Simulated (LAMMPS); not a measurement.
Molecular dynamics of a melt made from SiC (zinc blende), 512 atoms, at 2320 K and 0 GPa, brought to that temperature within a few picoseconds.

Level of theory: classical MD, pair style meam, file SiC.meam, run in LAMMPS.

| Property | Value |
|---|---|
| state found | slow or partial motion within 42 ps, no clear phase |
| density | 2.784 ± 0.001 g/cm³ |
| volume per atom | 11.958 ± 0.004 Å³ |
| enthalpy per atom | -5.185 ± 0.004 eV |
| first peak of g(r), C-Si | 2.04 Å, height 5.3 |
| coordination number of C by Si | 3.67 (counted to 2.58 Å) |
| coordination number of Si by C | 3.67 (counted to 2.58 Å) |
| first peak of g(r), C-C | 1.63 Å, height 2.6 |
| coordination number of C by C | 0.65 (counted to 1.98 Å) |
| mean frequency of the velocity spectrum | 22.3 THz |
| cost | very roughly 14 core-minutes |

Potential: file SiC.meam of the LAMMPS distribution.

Caution: enthalpy drifts during the constant-pressure average: a transition or slow ageing; fluctuation values are void. Caution: at ambient pressure real SiC sublimes or decomposes before or as it melts, so the melt that this run started from is the model's. What is described here is a disordered, slowly ageing state cooled from that melt, not an equilibrium liquid.

States go by the mean squared displacement: a species diffuses where it passes 1.5 Å², still rises and gives D over 1e-6 cm²/s; a crystal has left its structure where atoms lie 0.35 Å off their sites on average or a cubic box changes its shape by 3 %.

The ± values are statistical; the model's systematic error is not in them.

```csv
q (1/Å),number structure factor
0.7400,0.130
0.9400,0.113
1.140,0.106
1.340,0.122
1.540,0.155
1.740,0.217
1.940,0.367
2.140,0.623
2.340,0.893
2.540,1.04
2.740,1.04
2.940,0.966
3.140,0.928
3.340,0.964
3.540,1.06
3.740,1.18
3.940,1.29
4.140,1.31
4.340,1.24
4.540,1.10
4.740,0.956
4.940,0.847
5.140,0.792
5.340,0.782
5.540,0.810
5.740,0.871
5.940,0.951
6.140,1.03
6.340,1.09
6.540,1.12
6.740,1.12
6.940,1.10
7.140,1.07
7.340,1.04
7.540,1.01
7.740,0.974
7.940,0.948
8.140,0.931
8.340,0.926
8.540,0.931
8.740,0.945
8.940,0.970
9.140,0.999
9.340,1.03
9.540,1.05
9.740,1.06
9.940,1.07
10.14,1.06
10.34,1.04
10.54,1.01
10.74,0.986
10.94,0.964
11.14,0.950
11.34,0.945
11.54,0.948
11.74,0.958
11.94,0.974
```
